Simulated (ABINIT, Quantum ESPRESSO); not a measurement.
A Quantum ESPRESSO input for a self-consistent single point of GaAgSe₂ (I-42d, 8 atoms in the cell) (DFT, PBE, plane waves, PseudoDojo standard norm-conserving (PBE) pseudopotentials):

```fortran
&control
    calculation = 'scf'
    outdir = './tmp'
    pseudo_dir = './'
    tprnfor = .true.
    tstress = .true.
/
&system
    ibrav = 0
    nat = 8
    ntyp = 3
    ecutwfc = 90
    occupations = 'smearing'
    smearing = 'fermi-dirac'
    degauss = 0.00147
/
&electrons
    conv_thr = 1e-10
    mixing_beta = 0.3
/
ATOMIC_SPECIES
Ga    69.7230  Ga.upf
Ag   107.8682  Ag.upf
Se    78.9710  Se.upf
CELL_PARAMETERS bohr
  -5.427471064     5.427471064    10.064394101
   5.427471064    -5.427471064    10.064394101
   5.427471064     5.427471064   -10.064394101
ATOMIC_POSITIONS crystal
Ga    0.250000000    0.750000000    0.500000000
Ga    0.500000000    0.500000000    0.000000000
Ag    0.000000000    0.000000000    0.000000000
Ag    0.750000000    0.250000000    0.500000000
Se    0.593360000    0.625000000    0.468360000
Se    0.375000000    0.843360000    0.968360000
Se    0.156640000    0.125000000    0.531640000
Se    0.875000000    0.406640000    0.031640000
K_POINTS automatic
3 3 3  0 0 0
```

Q: Give the ABINIT input for the same structure, mesh, smearing and functional.

A: This is the input that was run; spellings and numerical settings could be chosen otherwise.

```
# GaAgSe2, PseudoDojo nc-sr-05 PBE standard
pp_dirpath "./"
pseudos "Ga.upf, Ag.upf, Se.upf"
acell 3*1.0 Angstrom
rprim
        -2.8720940000    2.8720940000    5.3258480000
         2.8720940000   -2.8720940000    5.3258480000
         2.8720940000    2.8720940000   -5.3258480000
natom 8
ntypat 3
znucl 31 47 34
typat 1 1 2 2 3 3 3 3
xred
         0.2500000000    0.7500000000    0.5000000000
         0.5000000000    0.5000000000    0.0000000000
         0.0000000000    0.0000000000    0.0000000000
         0.7500000000    0.2500000000    0.5000000000
         0.5933600000    0.6250000000    0.4683600000
         0.3750000000    0.8433600000    0.9683600000
         0.1566400000    0.1250000000    0.5316400000
         0.8750000000    0.4066400000    0.0316400000
ecut 43 Ha
ixc 11
occopt 3
tsmear 0.02 eV
nband 79
kptopt 1
ngkpt 3 3 3
nshiftk 1
shiftk 0 0 0
nstep 80
tolvrs 1.0e-10
prtwf 0
prtden 0
enunit 1
```

Basis, cutoffs, solver keys and any potentials are the target program's own. This input uses DFT, PBE, plane waves, norm-conserving pseudopotentials (PseudoDojo nc-sr-05 PBE standard).

The starting cell comes from a database of computed structures (which also holds hypothetical and non-ambient phases and stackings), without a prior relaxation at this level. Its lattice was rescaled by a random factor within 2.5 % of one. For this run, on top of that: lattice scaled by 0.98.
